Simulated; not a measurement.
**InSb in the wurtzite structure (space group P6_3mc, No. 186; a metastable polytype known from nanowires; bulk InSb is zincblende)**

```yaml
crystal:
  lattice:
    - [4.59691, 0.00000, 0.00000]
    - [-2.29846, 3.98104, 0.00000]
    - [0.00000, 0.00000, 7.56478]
  atoms:
    - { symbol: In, position: [0.66667, 0.33333, 0.99967] }
    - { symbol: In, position: [0.33333, 0.66667, 0.49967] }
    - { symbol: Sb, position: [0.66667, 0.33333, 0.62553] }
    - { symbol: Sb, position: [0.33333, 0.66667, 0.12553] }
```

Computed with an electronic-structure code, PBEsol, PAW, cutoff 420 eV, no SOC. Settings: 12×12×6 k-points, 0.05 eV Fermi–Dirac smearing.

| Quantity | Result |
|---|---|
| Volume per atom | 34.61 Å³ |
| Density | 5.68 g/cm³ |
| Band gap | zero |
| Total energy | -5966.815 eV/atom (σ→0; compares only within this code and set-up) |

With Sb present, leaving out spin-orbit coupling can change the band edges. No phonon test of stability was made. The final runs are not spin-polarised. The zero or small gap of InSb can change with the level of theory.
